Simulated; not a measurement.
Consider ZnSe in the zinc blende structure (space group F-43m, No. 216; a = 5.733 Å). Axes: x, y, z lie along the cube axes.

Modification: the cell is stretched by 1.39 % along y with no lateral relaxation, atoms relaxed at fixed cell.

Levels (PAW): PBE (420 eV, no SOC); r2SCAN (500 eV, no SOC); HSE06 (420 eV, no SOC); PBE+SOC (420 eV, noncollinear with spin-orbit coupling).

One geometry, relaxed with PBE, under each level:

The valence-band top lists the three highest levels at Γ (Kramers pairs under SOC), from the VBM.

```tsv
level	band gap	lowest conduction level above the VBM at special points	valence-band top at Γ	electron mass	hole mass	pressure
PBE	1.08 eV	Γ 1.08 eV; N 2.44 eV; X 3.06 eV; M 3.12 eV	0.00, 0.00, -0.05 eV	0.087 mₑ (at Γ)	–	-0.77 GPa
r2SCAN	1.64 eV	Γ 1.64 eV; N 2.94 eV; X 3.40 eV; M 3.47 eV	–	0.12 mₑ (at Γ)	–	-2.89 GPa
HSE06	[?]	[?]	–	–	–	–
PBE+SOC	0.96 eV	Γ 0.96 eV; N 2.32 eV; X 2.93 eV; M 2.99 eV	0.00, -0.03, -0.40 eV	0.085 mₑ (at Γ)	0.62 mₑ along y, 0.14 mₑ across (at Γ)	-0.76 GPa
```

Give the withheld HSE06 results.


- HSE06, band gap: 2.18 eV
- HSE06, lowest conduction level above the VBM at special points: Γ 2.18 eV; N 3.53 eV; X 3.91 eV

Single points use the geometry relaxed with PBE. Their cutoffs differ, which shifts pressures a little. Differences between runs with and without spin-orbit coupling are approximate. The cells carry an imposed strain or load. Effective masses come from finite differences of ±0.01 Å⁻¹. No phonon test of stability was made. k-point labels follow each cell's own Brillouin zone.
